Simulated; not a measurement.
Effect of x(Se) = 0.875, 12 atoms, P3m1 on WS2

Base system: WS₂ in the 2H-MoS2 type structure (space group P6_3/mmc, No. 194; a = 3.170 Å, c = 12.492 Å; layered, stacked along the Cartesian z axis).

The other end (x = 1) is WSe2 (space group P6_3/mmc, No. 194; layered, stacked along the Cartesian z axis): 20.67 Å³/atom, gap 1.12 eV.

Now apply this change: a fraction x = 0.875 of the S sites is given to Se, ordered in a cell of 12 atoms (starting symmetry P3m1) and fully relaxed.

The values are results of an electronic-structure code, r2SCAN+rVV10, PAW, cutoff 500 eV, spin-orbit coupling left out, not measurements. Settings: 12×12×2 k-points, 0.05 eV Fermi–Dirac smearing, for the changed cell.

```json
[
 {"quantity": "volume per atom", "base": "18.12 Å³", "changed": "20.33 Å³", "shift": "+2.216 Å³"},
 {"quantity": "density", "base": "7.58 g/cm³", "changed": "8.98 g/cm³", "shift": "+1.408 g/cm³"},
 {"quantity": "band gap", "base": "1.13 eV", "changed": "0.91 eV", "shift": "-0.22 eV"},
 {"quantity": "gap character (in this cell's own zone, which can be folded)", "base": "–", "changed": "indirect, Γ → H", "shift": "–"},
 {"quantity": "valence-band top at Γ (three highest levels, from the VBM; the changed cell has four layers, not two, which folds more levels onto Γ, so the spacings don't compare directly)", "base": "0.00, -1.17, -1.71 eV", "changed": "0.00, -0.29, -0.42 eV", "shift": "–"},
 {"quantity": "mixing energy", "base": "–", "changed": "+5 meV/atom", "shift": "–"},
 {"quantity": "bowing parameter b of this ordering, from Eg = [1−x] Eg[0] + x Eg[1] − b x [1−x]", "base": "–", "changed": "2.0 eV", "shift": "–"},
 {"quantity": "mean first-shell distances", "base": "–", "changed": "S–W 2.425 Å (end compound 2.407 Å), Se–W 2.528 Å (end compound 2.530 Å)", "shift": "–"}
]
```

Final structure:

```xyz
12
Lattice="3.2828 0.0000 0.0000 -1.6414 2.8430 0.0000 0.0000 0.0000 26.1447" Properties=species:S:1:pos:R:3 pbc="T T T"
W      1.6414     0.9477    22.9812
W      1.6414     0.9477     9.7877
W      0.0000     1.8953    16.3783
W      0.0000     1.8953     3.1992
Se     1.6414     0.9477    18.0494
Se     1.6414     0.9477     4.8704
S      0.0000     1.8953    24.4946
Se     0.0000     1.8953    11.4589
Se     0.0000     1.8953    21.2991
Se     0.0000     1.8953     8.1156
Se     1.6414     0.9477    14.7062
Se     1.6414     0.9477     1.5275
```

Cost of the whole job for the changed cell (relaxation, final SCF and bands): roughly 16 core-minutes.

These are small ordered cells, not random alloys; other orderings at the same x differ. Here one of the four layers has S on one face and Se on the other, which makes the cell polar, so the gap and b belong to this polar stacking and not to the composition alone. Spin-orbit coupling, missing from the scalar runs, can matter with W. Whether these cells are dynamically stable was not tested. Labels are those of the standard path for the cell's own space group.
